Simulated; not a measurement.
Start of a relaxation of hcp Ru (0 0 1) on zinc-blende GaAs (1 1 1) (film strained to the substrate, faces as cut), prepared with a machine-learned potential:

```xyz
66
Lattice="7.0370 0.0000 0.0012 -3.5185 6.0942 -0.0025 -2.9275 1.3461 26.2288" Properties=species:S:1:pos:R:3 pbc="T T T"
As     3.0146     4.3819     0.8284
As    -0.4942     6.2091     2.4160
As    -0.6196     2.2372     1.5778
As    -1.7165     4.0378     5.3075
As     1.8904     6.0852     5.2946
As     1.6904     2.1358     5.3267
As     0.5908     4.1051     9.0164
As    -2.8894     6.1116     8.5964
As     4.1167     2.0151     8.2785
As     3.2126     3.9950    12.0041
As    -0.6576     6.6344    12.0733
As    -0.7177     1.9821    12.1199
Ga    -2.5331     6.4602     1.1526
Ga     3.9421     2.0060     1.2048
Ga     0.4221     4.4145     1.0717
Ga    -0.5374     6.1507     4.8450
Ga    -0.5663     2.0521     4.2780
Ga     2.9863     4.0551     4.4324
Ga     1.7960     5.9405     7.8133
Ga     1.6434     2.1840     7.8490
Ga    -1.6055     4.0830     7.8222
Ga    -2.9218     6.1517    11.1068
Ga     4.2659     2.0886    10.6510
Ga     0.6020     4.3142    11.9528
Ru     2.1369     4.0697    14.2054
Ru     4.1531     2.3075    13.5875
Ru    -4.3837     6.6371    14.0967
Ru    -0.3937     3.2622    14.1639
Ru     1.5576     1.4689    13.9299
Ru     0.1485     5.8109    14.2063
Ru    -2.4025     5.0030    13.7674
Ru     0.5755     4.3650    16.4934
Ru     2.6278     2.5243    16.2063
Ru     4.6449     0.9449    16.3104
Ru    -2.0346     3.5085    16.1294
Ru     0.0893     1.7547    16.3207
Ru    -1.4758     6.0696    16.2315
Ru    -3.9194     5.2192    16.4082
Ru     2.0768     3.9907    18.5459
Ru     4.0837     2.3683    18.5141
Ru    -4.4580     6.6525    18.5658
Ru    -0.5153     3.1509    18.4764
Ru     1.5758     1.4393    18.4536
Ru     0.0578     5.8675    18.5556
Ru    -2.3697     4.9058    18.5282
Ru     0.5091     4.3161    20.7005
Ru     2.6001     2.5333    20.7737
Ru     1.1163     6.9977    20.7967
Ru    -1.9413     3.4601    20.8254
Ru     0.1073     1.7800    20.7593
Ru    -1.5137     6.1336    20.7826
Ru    -3.9696     5.2127    20.6955
Ru     2.0748     4.0272    22.8731
Ru    -2.9895     2.3337    23.0752
Ru    -4.3498     6.6386    23.0038
Ru    -0.5099     3.0814    23.0991
Ru     1.5443     1.5303    23.1186
Ru     0.0760     5.7668    22.7952
Ru    -2.4453     4.8868    22.9495
Ru     0.6083     4.2480    25.0742
Ru     2.6544     2.5882    25.5186
Ru    -5.9004     6.9086    25.0566
Ru    -1.9552     3.4732    25.4330
Ru     0.0842     1.6415    25.6846
Ru    -1.3984     6.0741    25.0546
Ru    -3.9337     5.0856    25.2269
```

All values below come from PBE (plane waves to 420 eV, PAW). Scalar-relativistic, without spin–orbit coupling; the runs are not spin-polarised. Its k-point mesh 4×4×1, Fermi–Dirac width 0.05 eV.

Held fixed: cell quantities a, b, gamma; free forces relaxed under 0.04 eV/Å.

Q: What does it relax into, and how much energy is released?

A: The energy falls by 5.100 eV, and the end has space group P1.

```xyz
66
Lattice="7.0369 0.0000 0.0189 -3.5185 6.0942 0.0037 -2.8615 1.4109 26.6163" Properties=species:S:1:pos:R:3 pbc="T T T"
As     2.9686     4.3277     0.7235
As    -0.5493     6.3666     2.2410
As    -0.5463     2.2925     2.1243
As    -1.6279     4.3204     5.5779
As     1.8012     6.3834     5.5755
As     1.7775     2.2835     5.5661
As     0.6424     4.3250     9.2423
As    -2.8818     6.3552     8.7541
As     4.1563     2.2965     8.7535
As     3.3413     4.3001    12.3334
As    -0.6966     6.6713    12.3325
As    -0.7365     1.9886    12.3197
Ga    -2.5846     6.7878     0.8788
Ga     4.3646     1.8197     0.8899
Ga     0.1020     4.3844     0.8873
Ga    -0.5255     6.3698     4.7046
Ga    -0.5325     2.2959     4.6052
Ga     3.0141     4.3268     5.1144
Ga     1.7522     6.2539     8.1124
Ga     1.7460     2.3979     8.1034
Ga    -1.5784     4.3297     8.1075
Ga    -2.8784     6.3578    11.2154
Ga     4.1561     2.2912    11.1893
Ga     0.6480     4.3179    12.2862
Ru     2.1561     4.0298    14.5223
Ru     4.1637     2.2814    14.5527
Ru    -4.3702     6.6624    14.5035
Ru    -0.3533     3.1468    14.5071
Ru     1.6680     1.3857    14.5110
Ru     0.1372     5.7621    14.5080
Ru    -2.4004     4.8891    14.5026
Ru     0.6400     4.3075    16.6645
Ru     2.6427     2.5624    16.6238
Ru     4.6685     0.8213    16.6275
Ru    -1.8737     3.4441    16.6115
Ru     0.1397     1.6964    16.6242
Ru    -1.3727     6.0480    16.6324
Ru    -3.8837     5.1812    16.6181
Ru     2.1459     4.0112    18.8012
Ru     4.1530     2.2724    18.8080
Ru    -4.3910     6.6246    18.7874
Ru    -0.3738     3.1378    18.7974
Ru     1.6365     1.4011    18.7927
Ru     0.1292     5.7593    18.7952
Ru    -2.3815     4.8843    18.7842
Ru     0.6280     4.2944    20.9997
Ru     2.6395     2.5564    21.0004
Ru     1.1370     6.9103    21.0100
Ru    -1.8883     3.4300    20.9906
Ru     0.1268     1.6843    21.0078
Ru    -1.3845     6.0431    21.0044
Ru    -3.8945     5.1676    20.9914
Ru     2.1327     3.9993    23.1586
Ru    -2.8912     2.2646    23.1438
Ru    -4.4017     6.6124    23.1677
Ru    -0.3856     3.1344    23.1672
Ru     1.6326     1.3938    23.1723
Ru     0.1203     5.7442    23.1414
Ru    -2.3976     4.8768    23.1525
Ru     0.6265     4.2835    25.3236
Ru     2.6290     2.5617    25.2656
Ru    -5.9175     6.9150    25.3085
Ru    -1.9070     3.4149    25.2524
Ru     0.1155     1.6778    25.2802
Ru    -1.4050     6.0256    25.3209
Ru    -3.8981     5.1534    25.2583
```
